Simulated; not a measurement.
# Stackings of GaN-ML on ZnO-ML

Shifts are of the upper layer in fractions of its own cell; each row is held in its registry by symmetry or ends near it. The vacuum step is the top level less the bottom one. Sheets (ZnO-ML and GaN-ML a predicted or substrate-bound sheet, here free; layers strained to one cell).

Method: PBE+D3(BJ) (plane waves to 420 eV, PAW). Spin–orbit coupling is left out; PBE gaps are too small against experiment. A dipole correction is on.

| registry and contact | space group | spacing (Å) | energy over the lowest (meV/Å²) | vacuum step (eV) | PBE gap (eV) |
|---|---|---|---|---|---|
| antiparallel, no shift; facing Ga atop O and N atop Zn | P3m1 | 2.33 | 0.0 | +0.13 | 1.81 |
| antiparallel, shifted by (1/3,2/3); facing N atop O | P3m1 | 3.59 | 43.0 | -0.12 | 1.23 |
| antiparallel, shifted by (2/3,1/3); facing Ga atop Zn | P3m1 | [?] | 39.7 | -0.08 | 1.24 |
| parallel, no shift; facing Ga atop Zn and N atop O | P3m1 | 3.70 | 44.4 | -0.09 | 1.24 |
| parallel, shifted by (1/3,2/3); facing Ga atop O | P3m1 | 2.70 | 24.8 | +0.73 | 1.31 |
| parallel, shifted by (2/3,1/3); facing N atop Zn | P3m1 | 2.77 | 26.5 | -0.87 | 0.96 |

Complete the blanks.


- antiparallel, shifted by (2/3,1/3); facing Ga atop Zn, spacing (Å): 3.33
